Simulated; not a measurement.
C interstitial in 3C silicon carbide: one set of geometries, relaxed with PBE, evaluated (PAW, plane waves to 420 eV, 500 eV under r2SCAN) with PBE, r2SCAN.

Details: 64-site cell; 2×2×2 shifted k-points; start: void with 4Si nearest, relaxed to a split interstitial (two C atoms sharing one C site, 1.37 Å apart when neutral); the neutral state was run at zero total moment only, so a triplet may lie lower; charged states image-corrected; corrections pass 1 eV, so highly charged states may be off by several tenths; flagged in the runs: a strain field that reaches the edge of the cell.

```csv
quantity,PBE,r2SCAN
host gap (eV),1.37,(withheld)
ε(+2/+1) above the VBM (eV),0.70,(withheld)
ε(+1/0) above the VBM (eV),1.23,(withheld)
largest moment on one atom at charge +1 (μB),0.11,(withheld)
neutral formation energy against graphite (eV),6.48,(withheld)
```

Q: Given the lower rungs, what does r2SCAN give?

A: 
- host gap (eV), r2SCAN: 1.72
- ε(+2/+1) above the VBM (eV), r2SCAN: 0.75
- ε(+1/0) above the VBM (eV), r2SCAN: 1.54
- largest moment on one atom at charge +1 (μB), r2SCAN: 0.12
- neutral formation energy against graphite (eV), r2SCAN: 6.63

The program is a quantum-chemistry and plane-wave code.
